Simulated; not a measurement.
Cell of (AlN)1/(ZnO)7 wurtzite (10-10) superlattice on ZnO, relaxed at this level with a, b, angles of the cell held:

```xyz
32
Lattice="3.2795 0.0000 0.0000 0.0000 5.2938 0.0000 0.0000 0.0000 22.4666" Properties=species:S:1:pos:R:3 pbc="T T T"
Al     0.0000    -0.1019     0.0125
N      0.0000     1.8226     0.1409
Al     1.6397     2.5450     0.8533
N      1.6397     4.4695     0.7249
Zn     1.6397    -0.0836     2.5932
O      1.6397     2.0206     2.6250
Zn     0.0000     2.6570     3.6166
O      0.0000     4.6679     3.6340
Zn     0.0000     0.0147     5.5112
O      0.0000     2.0258     5.4982
Zn     1.6397     2.6690     6.4546
O      1.6397     4.6737     6.4649
Zn     1.6397     0.0201     8.3554
O      1.6397     2.0278     8.3463
Zn     0.0000     2.6681     9.2960
O      0.0000     4.6745     9.3029
Zn     0.0000     0.0211    11.1956
O      0.0000     2.0280    11.1892
Zn     1.6397     2.6680    12.1368
O      1.6397     4.6749    12.1432
Zn     1.6397     0.0212    14.0365
O      1.6397     2.0276    14.0295
Zn     0.0000     2.6670    14.9770
O      0.0000     4.6747    14.9861
Zn     0.0000     0.0221    16.8779
O      0.0000     2.0268    16.8676
Zn     1.6397     2.6616    17.8212
O      1.6397     4.6727    17.8342
Zn     1.6397     0.0101    19.7158
O      1.6397     2.0210    19.6984
Zn     0.0000     2.5633    20.7392
O      0.0000     4.6675    20.7074
```

Computed with PBE (plane waves to 420 eV, PAW). No spin–orbit coupling. Its k-point mesh 7×5×1, Fermi–Dirac width 0.01 eV.

Problem. Give the plane-averaged electrostatic potential energy of an electron along the normal (the smooth PAW potential), about its mean over the cell.

Solution. 
| z (Å) | V (eV) |
|---|---|
| 0.000 | -1.93 |
| 0.281 | -4.60 |
| 0.562 | -4.74 |
| 0.702 | -3.65 |
| 0.983 | -0.67 |
| 1.264 | 2.18 |
| 1.545 | 4.14 |
| 1.825 | 4.36 |
| 1.966 | 3.44 |
| 2.247 | 0.14 |
| 2.527 | -2.34 |
| 2.808 | -2.86 |
| 2.949 | -2.74 |
| 3.230 | -2.68 |
| 3.510 | -2.69 |
| 3.791 | -1.68 |
| 4.072 | 1.39 |
| 4.212 | 3.26 |
| 4.493 | 5.60 |
| 4.774 | 4.81 |
| 5.055 | 1.39 |
| 5.336 | -1.76 |
| 5.476 | -2.64 |
| 5.757 | -3.26 |
| 6.038 | -3.50 |
| 6.319 | -3.17 |
| 6.459 | -2.78 |
| 6.740 | -0.69 |
| 7.021 | 2.89 |
| 7.302 | 5.50 |
| 7.582 | 5.09 |
| 7.723 | 3.75 |
| 8.004 | 0.09 |
| 8.285 | -2.46 |
| 8.565 | -3.28 |
| 8.846 | -3.61 |
| 8.987 | -3.42 |
| 9.267 | -2.92 |
| 9.548 | -1.03 |
| 9.829 | 2.46 |
| 9.970 | 4.22 |
| 10.250 | 5.72 |
| 10.531 | 4.12 |
| 10.812 | 0.50 |
| 11.093 | -2.27 |
| 11.233 | -2.95 |
| 11.514 | -3.44 |
| 11.795 | -3.48 |
| 12.076 | -3.02 |
| 12.357 | -1.35 |
| 12.497 | 0.21 |
| 12.778 | 3.86 |
| 13.059 | 5.71 |
| 13.340 | 4.46 |
| 13.480 | 2.78 |
| 13.761 | -0.78 |
| 14.042 | -2.83 |
| 14.322 | -3.38 |
| 14.603 | -3.52 |
| 14.744 | -3.31 |
| 15.025 | -2.58 |
| 15.305 | -0.19 |
| 15.586 | 3.46 |
| 15.867 | 5.65 |
| 16.007 | 5.59 |
| 16.288 | 3.20 |
| 16.569 | -0.43 |
| 16.850 | -2.67 |
| 16.990 | -3.13 |
| 17.271 | -3.47 |
| 17.552 | -3.29 |
| 17.833 | -2.74 |
| 18.114 | -0.62 |
| 18.254 | 1.09 |
| 18.535 | 4.60 |
| 18.816 | 5.66 |
| 19.097 | 3.56 |
| 19.377 | -0.05 |
| 19.518 | -1.49 |
| 19.799 | -2.67 |
| 20.080 | -2.65 |
| 20.360 | -2.73 |
| 20.501 | -2.84 |
| 20.782 | -2.44 |
| 21.062 | -0.12 |
| 21.343 | 3.21 |
| 21.624 | 4.56 |
| 21.765 | 4.24 |
| 22.045 | 2.39 |
| 22.326 | -0.43 |
